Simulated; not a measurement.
InPd: element substitutions

Base system: InPd in the CsCl type structure (space group Pm-3m, No. 221; a = 3.247 Å).

Each row replaces one element on all its sites; cell and atoms are relaxed.

All numbers come from PBEsol/PAW, spin-orbit coupling left out.

```tsv
variant	shortest interatomic distance	density
base	2.812 Å	10.73 g/cm³
Pd → Ge	___	7.13 g/cm³
In → B	___	9.43 g/cm³
In → Sb	___	___
```

Q: Some entries are withheld; estimate them.

A: 
- Pd → Ge, shortest interatomic distance: 3.049 Å
- In → B, shortest interatomic distance: 2.376 Å
- In → Sb, shortest interatomic distance: 2.908 Å
- In → Sb, density: 10.00 g/cm³

No phonon test of stability was made. As relaxed here, InGe, PdB and PdSb are hypothetical phases, not in the database extracts checked. All final runs are without spin polarisation. An odd electron count without spin: InGe, InPd, PdB and PdSb.
